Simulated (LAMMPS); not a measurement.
LAMMPS input (classical MD, pair style eam, the elements' _u3.eam files (universal-3 set of Foiles, Baskes and Daw)):

```
units metal
atom_style atomic
atom_modify map array
boundary p p p
read_data cell.data
replicate 14 14 11
pair_style eam
pair_coeff 1 1 Cu_u3.eam
pair_coeff 2 2 Ag_u3.eam
pair_coeff 3 3 Au_u3.eam
pair_coeff 4 4 Ni_u3.eam
pair_coeff 5 5 Pd_u3.eam
pair_coeff 6 6 Pt_u3.eam
mass 1 63.5460
mass 2 107.8682
mass 3 196.9666
mass 4 58.6934
mass 5 106.4200
mass 6 195.0840
neighbor 1.5 bin
neigh_modify every 1 delay 0 check yes one 6000 page 200000
timestep 0.002
compute xu all property/atom xu yu zu
thermo_style custom step temp pe etotal enthalpy press vol lx ly lz
thermo_modify norm no flush no
thermo 1000
fix br all box/relax aniso 0 vmax 0.001
min_style cg
minimize 0 0.0001 3000 15000
unfix br
velocity all create 2160 3852788 dist gaussian mom yes
fix md0 all npt temp 1080 1080 0.1 aniso 0 0 1.0 drag 1.0
run 5000
unfix md0
fix md0 all npt temp 1080 1080 0.1 aniso 0 0 1.0
run 15000
unfix md0
change_box all x final 0 43.72494 y final 0 43.73176 z final 0 34.33744 remap units box
fix md0 all nvt temp 1080 1080 0.1
run 1500
unfix md0
fix md0 all nvt temp 1080 1080 1.0
run 15000
unfix md0
fix md0 all nve
run 4000
unfix md0
```

cell.data:

```
AuCu

2 atoms
6 atom types

0 2.800000 xlo xhi
0 2.800000 ylo yhi
0 3.670000 zlo zhi

Masses

1 63.5460 # Cu
2 107.8682 # Ag
3 196.9666 # Au
4 58.6934 # Ni
5 106.4200 # Pd
6 195.0840 # Pt

Atoms # atomic

1 1 0.000000 0.000000 0.000000
2 3 1.400000 1.400000 1.835000
```

Q: What does the simulation give for the state found, the enthalpy per atom, the first peak of g(r), Au-Cu, the coordination number of Au by Cu?

A: state found: crystal, but no longer the starting L1₀ form: the cell edges became equal, which makes it CsCl-type (B2); no diffusion seen in 30 ps; enthalpy per atom: -3.5195 ± 0.0001 eV; first peak of g(r), Au-Cu: 2.64 Å, height 5.1; coordination number of Au by Cu: 8.0 (counted to 3.94 Å).

Caution: the change to the CsCl type is this potential's result. In nature CuAu is a disordered fcc solid solution at this temperature, which a short run without diffusion can't reach from an ordered start. Caution: a run this short can hold a crystal over, or a liquid under, the potential's melting point.
